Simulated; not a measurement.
Here is the system:

```yaml
crystal:
  lattice:
    - [0.00000, 2.03066, 1.97266]
    - [1.97266, 0.00000, 1.97266]
    - [1.97266, 2.03066, 0.00000]
  atoms:
    - { symbol: Pd, position: [0.00000, 0.00000, 0.00000] }
```

No spin polarisation.

The values are results of plane-wave PAW DFT at the PBE level (unnamed code 420 eV), without spin-orbit coupling, earlier PAW set, not measurements. Γ-centred 29×29×29 mesh, Fermi–Dirac width 0.1 eV.

Q: What space group does the calculation give?

A: I4/mmm (No. 139).

Q: What band gap does the calculation give?

A: Zero.

Q: What is the computed pressure (mean of the normal stresses, compression positive)?

A: -4.4 GPa.

The cells carry an imposed strain or load. Stability against distortions was not tested. The final runs are not spin-polarised. The cell was made from Pd in the fcc (Cu type) structure (space group Fm-3m, No. 225) by this change: uniaxial strain ε_yy = +2.94 %. Pd lies near a magnetic instability that expansion can trigger; it was not tested.
